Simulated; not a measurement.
Base system: GaAgS₂ in the chalcopyrite structure (space group I-42d, No. 122; a = 5.6513 Å, c = 10.4988 Å).

The change: every lattice vector is stretched by 0.36 %, atoms relaxed at fixed cell.

Levels (PAW): PBEsol (420 eV, scalar-relativistic without spin-orbit coupling); r2SCAN (500 eV, spin-orbit coupling left out); HSE06 (420 eV, without spin-orbit coupling).

One geometry, relaxed with PBEsol, under each level:

```json
[
 {"level": "PBEsol", "band gap": "0.89 eV", "lowest conduction level above the VBM at special points": "Γ 0.89 eV; X 2.15 eV; R 2.36 eV; G 2.36 eV", "pressure": "-0.76 GPa"},
 {"level": "r2SCAN", "band gap": "1.47 eV", "lowest conduction level above the VBM at special points": "Γ 1.47 eV; X 2.63 eV; R 2.83 eV; G 2.83 eV", "pressure": "0.86 GPa"},
 {"level": "HSE06", "band gap": "…", "lowest conduction level above the VBM at special points": "…", "pressure": "–"}
]
```

Question: Give the withheld HSE06 results.

Answer: 
- HSE06, band gap: 2.14 eV
- HSE06, lowest conduction level above the VBM at special points: Γ 2.14 eV; X 3.38 eV; R 3.60 eV

Single points use the geometry relaxed with PBEsol. Their cutoffs differ, which shifts pressures a little. The cells carry an imposed strain or load. Whether these cells are dynamically stable was not tested.
